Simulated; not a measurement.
Subject: the surface energy of the Mo(110) slab, the mean of its two faces. Reaction: 9 Mo (bcc) → cell A.

A: a slab of Mo (bcc, Im-3m) cut along (110), 9 atoms, oblique cell of 3.16 × 2.74 Å (7.1 Å²), symmetry Cmmm within 0.02 Å, 17.7 Å thick under 16 Å of vacuum, in-plane vectors held at the crystal's; planes from bottom to top: Mo × 9; all atoms within 0.5 Å of the crystal's sites, in a cell too small to show a reconstruction; spin state with PBE: run without spin.

The program with PAW potentials; structures come from PBE relaxations, nuclei static, no net charge. The program runs with its default PAW set. Other levels take these structures. The lattices are those relaxed with PBE, so at other levels the solids can be strained, which adds to the spread. A dispersion term (D3(BJ), or D4 for r2SCAN) was computed beside these levels and is taken off wherever the name lacks it.

Measured surface energy, not of this face alone: 2.90 J/m² (average face, approximate extrapolation to 0 K; as tabulated in arXiv:mtrl-th/9602003). It is no value for one ideal face, so it sets the scale and ranks no level.

### Question
What do the levels (PBE, LDA, PBEsol, RPBE, r2SCAN) give beside the measured value?

### Answer
```tsv
Method	computed (J/m²)	computed less measured
PBE	2.82	-0.08
LDA	3.22	0.32
PBEsol	3.12	0.22
RPBE	2.64	-0.26
r2SCAN	3.03	0.13
```

The levels shown span 0.58 J/m², from RPBE (2.64) to LDA (3.22).
